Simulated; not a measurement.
## SiS2 (Ibam, No. 72)

Calculation: PBE (PAW).

Run with plane-wave cutoff 500 eV, 10×10×10 k mesh, Fermi–Dirac smearing 0.05 eV, scalar-relativistic PAW data made under PBE.

Cell (relaxed at this level):

```yaml
crystal:
  lattice:
    - [-3.19287, 5.51920, 2.79607]
    - [3.19287, -5.51920, 2.79607]
    - [3.19287, 5.51920, -2.79607]
  atoms:
    - { symbol: Si, position: [0.75000, 0.75000, 0.00000] }
    - { symbol: Si, position: [0.25000, 0.25000, 0.00000] }
    - { symbol: S, position: [0.89564, 0.81895, 0.71459] }
    - { symbol: S, position: [0.10436, 0.18105, 0.28541] }
    - { symbol: S, position: [0.60436, 0.31895, 0.92332] }
    - { symbol: S, position: [0.39564, 0.68105, 0.07668] }
```

```yaml
band_gap: 3.10 eV (on the SCF k mesh)
```

Note: the volume lies 34 % above that of the published cell; the cell has widely spaced layers and the level no dispersion term, so their spacing and the moduli can rest on weak binding.

Computed values are for the static lattice.

Computing time: very roughly 4 core-minutes.

The program is a code for electronic structure.
